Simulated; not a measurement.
Input for (Fe,Ru)Si2 alloy cell FeRu3Si8 (beta-FeSi2 type start):

Input:
```yaml
crystal:
  lattice:
    - [5.07256075, -4.026197087, -0.001469467]
    - [5.072877566, 4.026597212, 0.001278587]
    - [-0.000153249, 0.002781011, 8.137551304]
  atoms:
    - { symbol: Ru, position: [0.812418548, 0.188086199, 0.317913994] }
    - { symbol: Fe, position: [0.196009904, 0.804739239, 0.690518572] }
    - { symbol: Ru, position: [0.686324113, 0.310826606, 0.818210285] }
    - { symbol: Ru, position: [0.307625511, 0.688734888, 0.179519645] }
    - { symbol: Fe, position: [0.720926421, 0.720775811, -0.003406497] }
    - { symbol: Ru, position: [0.290209452, 0.28992835, -0.003693246] }
    - { symbol: Ru, position: [0.786014827, 0.790322445, 0.499555982] }
    - { symbol: Ru, position: [0.205157894, 0.210942105, 0.50154536] }
    - { symbol: Si, position: [0.574517126, 0.685041858, 0.739008825] }
    - { symbol: Si, position: [0.425220038, 0.32149802, 0.275769989] }
    - { symbol: Si, position: [0.914507265, 0.822479978, 0.216882474] }
    - { symbol: Si, position: [0.081460404, 0.156399547, 0.773952284] }
    - { symbol: Si, position: [0.677883111, 0.581620507, 0.259378027] }
    - { symbol: Si, position: [0.312814885, 0.437533429, 0.723085079] }
    - { symbol: Si, position: [0.838590881, 0.912200831, 0.775851751] }
    - { symbol: Si, position: [0.180007842, 0.075017623, 0.222198138] }
    - { symbol: Si, position: [0.844505558, 0.405757064, 0.557783569] }
    - { symbol: Si, position: [0.156766768, 0.607537692, 0.459000454] }
    - { symbol: Si, position: [0.65853817, 0.080393055, 0.052233161] }
    - { symbol: Si, position: [0.357506276, 0.892564261, 0.942031266] }
    - { symbol: Si, position: [0.392409978, 0.842907609, 0.457569468] }
    - { symbol: Si, position: [0.595839501, 0.153667369, 0.556503083] }
    - { symbol: Si, position: [0.08832399, 0.657199861, 0.937306569] }
    - { symbol: Si, position: [0.896421533, 0.363825653, 0.051281769] }
basis:
  ecutwfc: 420
  ecutrho_ratio: 4
  xc_grid: 2
kpoints:
  mp_grid: { grid: [4, 4, 3] }
  band_path: { path: [VBM, CBM], npoints: 4 }
hamiltonian:
  xc: pbe
  dispersion: none
  pseudopotentials: { kind: paw }
scf:
  n_extra_bands: 16
  occupations: { method: fermi_dirac, width: 0.01 }
output:
  forces: true
  stress: true
  eigenstates:
    kpoints:
      - [0.0, 0.0, 0.0]
      - [-0.5, 0.0, 0.0]
      - [0.0, -0.5, 0.0]
      - [0.0, 0.0, -0.5]
    e_range: [-4.0, 6.0]
    localisation: true
relax:
  f_tol: 0.03
  max_steps: 90
  cell: { stress_tol: 0.15 }
```

These are PBE (plane waves to 420 eV, PAW) values and carry that method's errors. Spin–orbit coupling is left out; the runs are not spin-polarised. Its k-point mesh 4×4×3, Fermi–Dirac width 0.01 eV.

Task: Write the closing report of this run, without the band table and long remarks, to eight decimals at most.

Result: 
```
SCF converged after 8 iterations
Free energy (F): -54417.992223 eV
Harris-Foulkes:  -54417.992223 eV  (|F-HF|=7.28e-12)
Internal energy: -54417.992223 eV  (E = F + TS)
E sigma→0 (E₀):  -54417.992223 eV
Fermi energy:    14.625762 eV
--- Per-component energies (eV) ---
  E_band       = -1228.790881
  E_kinetic    = 4505.191022
  E_local      = -18695.879559  (includes V_loc(G=0)·N_el)
  E_nonlocal   = 2876.804884
  E_hartree    = 7287.356195
  E_xc         = -2292.792291
  E_vxc        = -2529.482592  (∫ρ·V_xc dr)
  E_paw        = -31696.077637  (= ΣΔE_a)
  E_vpaw       = -1960.137631  (= ΣTr[D̂ρ^β])
  E_aug_tail   = 0.000591  (compensation charges beyond the density's cutoff)
  E_ewald      = -16402.595428
  E_smearing   = 0.000000  (= −TS)
  E_closure    = 0.000000  (closes the sum)
  Σ components = -54417.992223   (vs F -54417.992223, Δ=0.00e0)
--- Forces (eV/Å), atoms counted from 1 ---
  atom   1  Ru    -0.00021882     0.00005628    -0.00392840
  atom   2  Fe    -0.00109842    -0.00092469     0.00064954
  atom   3  Ru     0.00019996     0.00063560     0.00302566
  atom   4  Ru     0.00118932    -0.00071900    -0.00268280
  atom   5  Fe     0.00148777    -0.00089165     0.00019074
  atom   6  Ru    -0.00362179    -0.00010316    -0.00057002
  atom   7  Ru    -0.00216259     0.00037934     0.00191281
  atom   8  Ru     0.00028703    -0.00157880     0.00331471
  atom   9  Si     0.00026086     0.00151978    -0.00224388
  atom  10  Si     0.00154754    -0.00009941     0.00232054
  atom  11  Si    -0.00065205    -0.00020372    -0.00028663
  atom  12  Si    -0.00058798     0.00009362    -0.00095440
  atom  13  Si    -0.00048806     0.00025056     0.00252970
  atom  14  Si     0.00132049    -0.00005801    -0.00199829
  atom  15  Si    -0.00038357    -0.00177039     0.00028848
  atom  16  Si    -0.00036379     0.00094130     0.00079177
  atom  17  Si    -0.00130559     0.00303118    -0.00376096
  atom  18  Si     0.00011531    -0.00131735    -0.00004563
  atom  19  Si     0.00138625    -0.00113549     0.00151425
  atom  20  Si     0.00094041     0.00042323    -0.00236286
  atom  21  Si    -0.00041689    -0.00193153     0.00235026
  atom  22  Si     0.00033644     0.00286116    -0.00200887
  atom  23  Si     0.00031015     0.00113757     0.00017360
  atom  24  Si     0.00191794    -0.00059651     0.00178067
  max |Σ_I F_I| component: 9.61e-8 eV/Å
--- Stress (GPa, compression-positive) ---
        0.011972      -0.003936      -0.001076
       -0.003936       0.015167      -0.000085
       -0.001076      -0.000085       0.007250
  P = ⅓ Tr σ = 0.0115 GPa (0.115 kbar)
--- Relaxed structure (5 steps of the walk, 5 accepted, 1 SCFs on fresh bases) ---
  F+E_penalty+E_count = -54417.99222346 eV   max|allowed force component| = 3.928e-3 eV/Å   (the final SCF, on the basis selected at the relaxed cell)
  cell:  # Å, volume = 330.7037 Å³
    - [5.05438057, -4.02364079, -0.00518711]
    - [5.05337035, 4.02237015, 0.00457438]
    - [-0.00049187, 0.00986761, 8.13269716]
  atoms:
    - { symbol: Ru, position: [0.81167326, 0.18887289, 0.31638518] }
    - { symbol: Fe, position: [0.19071732, 0.80967059, 0.68605499] }
    - { symbol: Ru, position: [0.68803656, 0.31170524, 0.81771883] }
    - { symbol: Ru, position: [0.31068372, 0.68870182, 0.18126994] }
    - { symbol: Fe, position: [0.71708507, 0.71657049, -0.00179884] }
    - { symbol: Ru, position: [0.28560933, 0.28523266, -0.00152169] }
    - { symbol: Ru, position: [0.78452345, 0.78637138, 0.50107968] }
    - { symbol: Ru, position: [0.21320491, 0.21468820, 0.50117193] }
    - { symbol: Si, position: [0.57375653, 0.68059653, 0.72993675] }
    - { symbol: Si, position: [0.42489241, 0.32163648, 0.27524581] }
    - { symbol: Si, position: [0.92026490, 0.82123354, 0.21941120] }
    - { symbol: Si, position: [0.07981952, 0.16738707, 0.77474685] }
    - { symbol: Si, position: [0.67806576, 0.57935508, 0.26865917] }
    - { symbol: Si, position: [0.31869268, 0.43194110, 0.72404070] }
    - { symbol: Si, position: [0.83014247, 0.91689315, 0.77821971] }
    - { symbol: Si, position: [0.17779772, 0.07554389, 0.22363902] }
    - { symbol: Si, position: [0.84922744, 0.40551265, 0.55750006] }
    - { symbol: Si, position: [0.15006027, 0.60022865, 0.45035154] }
    - { symbol: Si, position: [0.65091286, 0.08689415, 0.05367803] }
    - { symbol: Si, position: [0.35715574, 0.90040377, 0.94131876] }
    - { symbol: Si, position: [0.40022917, 0.84883578, 0.45059262] }
    - { symbol: Si, position: [0.59465967, 0.15034712, 0.55743134] }
    - { symbol: Si, position: [0.09023569, 0.65198847, 0.94098062] }
    - { symbol: Si, position: [0.90255352, 0.35938928, 0.05388779] }
```

Cost: roughly 16 core-minutes.
